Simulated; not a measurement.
## MgB2: response to strain

Base system: MgB$_{2}$ (space group P6/mmm, No. 191; relaxed with 0.1 eV smearing).

```
CELL_PARAMETERS angstrom
      3.07530     0.00000     0.00000
     -1.53765     2.66329     0.00000
      0.00000     0.00000     3.52482
ATOMIC_POSITIONS crystal
  Mg 0.00000 0.00000 0.00000
  B  0.66667 0.33333 0.50000
  B  0.33333 0.66667 0.50000
```

Cartesian axes are those of the cell as printed.

Strains are applied to the cell and any free atomic positions relax; under biaxial strain the out-of-plane vector relaxes too.

All numbers come from PBE (plane waves to 420 eV, PAW, no spin-orbit coupling).

```tsv
biaxial strain, plane normal [001], relaxed out of plane (%)	out-of-plane strain (%)
-3	0.67
-2.5	0.57
-2	0.47
-1.5	?
-1	0.25
-0.5	0.13
0	0.00
```

Fit ε⊥ = −νε + γε² (strains in %) to the rows shown and predict the withheld row.

Least squares on the printed values gives ν = 0.26 (the biaxial Poisson response) and γ = -0.013 (largest residual 0.00 %); this predicts 0.36 %, and the run gives 0.36 %, in agreement.

Whether these cells are dynamically stable was not tested. The final runs are not spin-polarised.

The program is a code for electronic structure.
